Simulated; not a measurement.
Where the default PAW files enter, the runs use the earlier of the program's two default sets.

Here is the system:

```
CELL_PARAMETERS angstrom
      3.18893     0.00000     0.00000
      0.00000     5.19236     0.00000
      1.59447     0.00000     2.76169
ATOMIC_POSITIONS crystal
  Ga 0.66667 0.50092 0.66667
  Ga 0.33333 0.00092 0.33333
  N  0.66667 0.12408 0.66667
  N  0.33333 0.62408 0.33333
```

Space group of this cell: P6_3mc, wurtzite. The cell is taken as given; by r2SCAN its mean pressure is -1.0 GPa.

These are r2SCAN (plane waves, PAW) values and carry that method's errors.

The current runs along the normal of the first two printed vectors; no spin-orbit coupling. Scaled by the factor s: all lengths (ions clamped). The meshes follow the cell: 12×6×12 and 10×6 across at s = 0.98, 12×6×12 and 10×6 across at s = 1.00, 10×6×10 and 10×6 across at s = 1.02.

```csv
s,mean pressure (GPa),band gap (eV)
0.98,12.2,?
1.00,-1.0,2.32
1.02,-11.0,1.90
```

**Question.** Take the slope of the band gap against ln s from the two given rows, extrapolate to s = 0.98, and say what the run there gives.

**Answer.** Slope = (1.90 − 2.32) / ln 1.02 = -21.2 eV. The line gives 2.32 + (-21.2) × ln 0.98 = 2.75 eV. The run gives 2.74 eV, which is on the line to within the rounding of the gaps.
